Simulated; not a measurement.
# A constructed model of the (111) surface of fcc Rh, a layer of W in place of the third plane (bottom of the slab: a bare face, its two planes held)

Computed with PBE (plane waves to 420 eV, PAW).

Set-up: 6 atoms, 11.3 Å thick at the start with caps and adatoms (thin: gaps and levels are the slab's own); mesh 16x16x1; 0.1 eV smearing; dipole correction on; 2 atoms held, the rest relaxed; start symmetry kept, larger cells not searched; no spin, no spin-orbit, no U. In PBE it lies 0.45 eV a 1x1 cell over the lowest computed structure of the same composition (a layer of W in place of the second plane).

The work function of the top face is 5.32 eV and the energy released by relaxation is 0.075 eV. The cost is about 110 core-seconds (a rough figure).
